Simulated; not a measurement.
The reference is AlSb in the zinc blende structure (space group F-43m, No. 216; a = 6.157 Å). Axes: x, y, z lie along the cube axes.

Structures relaxed with PBEsol, no spin-orbit coupling.

Base:

Simulated powder pattern, Cu Kα, λ = 1.54184 Å (kinematic, ideal powder, no thermal factors, no anomalous dispersion; the 14 strongest lines at most, above 2 %, up to 2θ = 90°):

```json
[
 {"2θ (°)": "25.05", "I/Imax (%)": "100", "hkl": "(111)"},
 {"2θ (°)": "29.00", "I/Imax (%)": "29", "hkl": "(200)"},
 {"2θ (°)": "41.48", "I/Imax (%)": "55", "hkl": "(220)"},
 {"2θ (°)": "49.07", "I/Imax (%)": "47", "hkl": "(311)"},
 {"2θ (°)": "51.41", "I/Imax (%)": "7.9", "hkl": "(222)"},
 {"2θ (°)": "60.11", "I/Imax (%)": "9.1", "hkl": "(400)"},
 {"2θ (°)": "66.16", "I/Imax (%)": "19", "hkl": "(331)"},
 {"2θ (°)": "68.11", "I/Imax (%)": "10", "hkl": "(420)"},
 {"2θ (°)": "75.67", "I/Imax (%)": "18", "hkl": "(422)"},
 {"2θ (°)": "81.17", "I/Imax (%)": "14", "hkl": "(511)"}
]
```

After one change:

Simulated powder pattern, Cu Kα, λ = 1.54184 Å (kinematic, ideal powder, no thermal factors, no anomalous dispersion; the 14 strongest lines at most, above 2 %, up to 2θ = 90°):

| 2θ (°) | I/Imax (%) |
|---|---|
| 24.83 | 100 |
| 25.28 | 98 |
| 29.01 | 58 |
| 40.91 | 19 |
| 41.49 | 73 |
| 42.07 | 17 |
| 48.70 | 32 |
| 48.95 | 16 |
| 49.20 | 15 |
| 49.46 | 30 |
| 65.85 | 12 |
| 66.48 | 13 |
| 68.12 | 13 |
| 74.90 | 12 |

### Question
Which change produced these results?
A. biaxial strain +0.45 %, plane normal [110], relaxed out of plane
B. isotropic strain +0.54 %
C. tensor shear ε_xy = −1.33 %
D. biaxial strain +2.75 %, plane normal [001], relaxed out of plane

### Answer
C, tensor shear ε_xy = −1.33 %. Its volume per atom is 29.17 Å³ against 29.18 Å³, and its space group is Imm2 (No. 44).

A biaxial case was relaxed in a doubled cell and then solved in the primitive one. No phonon test of stability was made.
